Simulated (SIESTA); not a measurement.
SIESTA run on GeTe (R3m, 2 atoms in the cell): self-consistent single point.

Computed with LDA PW92, numerical atomic orbitals DZP, PseudoDojo LDA standard norm-conserving potentials (rewritten from UPF to PSML) run with SIESTA.

```
GeTe
1.0
    2.06852     1.19426     3.63341
   -2.06852     1.19426     3.63341
    0.00000    -2.38853     3.63341
Ge Te
1 1
Direct
  0.99223   0.99223   0.99223
  0.52878   0.52878   0.52878
```

Reference input (self-consistent single point, DFT, GGA PBE, numerical atomic orbitals DZP, PseudoDojo PBE standard norm-conserving potentials (rewritten from UPF to PSML)): XC.functional = GGA; XC.authors = PBE; potentials = PseudoDojo PBE standard; PAO.BasisSize = DZP; PAO.EnergyShift = 0.01 Ry; MeshCutoff = 350 Ry; kgrid.MonkhorstPack = 8 8 8; OccupationFunction = FD; ElectronicTemperature = 10 K; MaxSCFIterations = 150; SCF.Mixer.Method = Pulay; SCF.Mixer.Weight = 0.1. This run's input differs from it in these lines:

```diff
@@ -1,2 +1,2 @@
-# files in the folder: Ge.psml Te.psml (PseudoDojo PBE standard)
+# files in the folder: Ge.psml Te.psml (PseudoDojo LDA standard)
 SystemName  GeTe
@@ -22,4 +22,4 @@
 
-XC.functional                GGA
-XC.authors                   PBE
+XC.functional                LDA
+XC.authors                   PW92
 PAO.BasisSize                DZP
```

Output (repeated stretches shortened):

```
        iscf     Eharris(eV)        E_KS(eV)     FreeEng(eV)     dDmax    Ef(eV) dHmax(eV)
   scf:    1    -5273.149917    -5271.241290    -5271.241290  0.673818 -3.159832  2.699406
   scf:    2    -5271.318334    -5271.280574    -5271.280574  0.015036 -3.066101  2.280754
   scf:    3    -5271.412953    -5271.367625    -5271.367625  0.073383 -3.417868  0.526150
   scf:    4    -5271.375498    -5271.373610    -5271.373610  0.020890 -3.536214  0.079698
   scf:    5    -5271.373700    -5271.373656    -5271.373656  0.000324 -3.534380  0.068618
   scf:    6    -5271.374200    -5271.374044    -5271.374044  0.002134 -3.545219  0.016340
   scf:    7    -5271.374027    -5271.374038    -5271.374038  0.000501 -3.553154  0.019531
mix: Pulay -- inversion failed, > SVD [rank/size] 5 / 6
   scf:    8    -5271.374057    -5271.374051    -5271.374051  0.000432 -3.550828  0.000793
mix: Pulay -- inversion failed, > SVD [rank/size] 5 / 7
   scf:    9    -5271.374051    -5271.374051    -5271.374051  0.000002 -3.550813  0.000722
SCF Convergence by DM+H criterion
max |DM_out - DM_in|         :     0.0000020628
max |H_out - H_in|      (eV) :     0.0007221071
SCF cycle converged after 9 iterations

Using DM_out to compute the final energy and forces

siesta: E_KS(eV) =            -5271.3741

siesta: E_KS - E_eggbox =     -5271.3741

siesta: Atomic forces (eV/Ang):
     1    0.000000   -0.000000    0.659821
     2    0.000000   -0.000000   -0.658311
   Tot    0.000000   -0.000000    0.001509
   Max    0.659821
   Res    0.380512    sqrt( Sum f_i^2 / 3N )
   Max    0.659821    constrained

Stress tensor Voigt[x,y,z,yz,xz,xy] (kbar):       -8.30       -8.30        9.76       -0.00        0.00       -0.00
(Free)E + p*V (eV/cell)    -5271.2975
Target enthalpy (eV/cell)    -5271.3741

siesta: Program's energy decomposition (eV):
siesta: FreeEng =     -5271.374051

   [... lines left out ...]
siesta:    -0.005178   -0.000000    0.000000
siesta:    -0.000000   -0.005178   -0.000000
siesta:     0.000000   -0.000000    0.006092

siesta: Cell volume =         53.854920 Ang**3

siesta: Pressure (static):
siesta:                Solid            Molecule  Units
siesta:           0.00001548         -0.00020897  Ry/Bohr**3
siesta:           0.00142094         -0.01918646  eV/Ang**3
siesta:           2.27659876        -30.74010198  kBar
```

The run converged in 9 iterations. Against the reference run the pressure goes from 4.54 to 0.23 GPa, the largest force goes from 0.788 to 0.660 eV/Å and the gap on the mesh hardly changes (0.490 to 0.496 eV).

The starting cell comes from a database of computed structures (which also holds hypothetical and non-ambient phases and stackings), without a prior relaxation at this level. Its lattice was rescaled by a random factor within 2.5 % of one. Spin-orbit coupling is off. Values carry the incompleteness of an atom-centred basis.
